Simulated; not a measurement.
Base system: PbTiO₃ in the cubic perovskite structure (space group Pm-3m, No. 221).

```
CELL_PARAMETERS angstrom
      3.93551     0.00000     0.00000
      0.00000     3.93551     0.00000
      0.00000     0.00000     3.93551
ATOMIC_POSITIONS crystal
  Pb 0.00000 0.00000 0.00000
  Ti 0.50000 0.50000 0.50000
  O  0.00000 0.50000 0.50000
  O  0.50000 0.50000 0.00000
  O  0.50000 0.00000 0.50000
```

Cartesian axes are those of the cell as printed.

Computed with r2SCAN (PAW, scalar-relativistic without spin-orbit coupling), earlier PAW set.

Base values:

The valley order is Γ 1.93 eV.

The change: biaxial strain −0.87 %, plane normal [001], relaxed out of plane (Cartesian); in-plane vectors clamped, the third vector and the atoms free.

### Question
How does this affect the out-of-plane strain and valley order?

### Answer
The out-of-plane strain comes out as +0.72 %; the valley order (the lowest conduction-band minima on the path, energy above the VBM, named in the base's zone) becomes Γ 1.88 eV; X along [001] 1.89 eV (base: Γ 1.93 eV).

Spin-orbit coupling, missing from the scalar runs, can matter with Pb. The levels and masses belong to the bands next to the band gap. Stability against distortions was not tested. All final runs are without spin polarisation. Many cubic perovskites are stable only at high temperature; tilts and polar distortions were not tested. This is not the structure that PbTiO3 has at room temperature and ambient pressure.
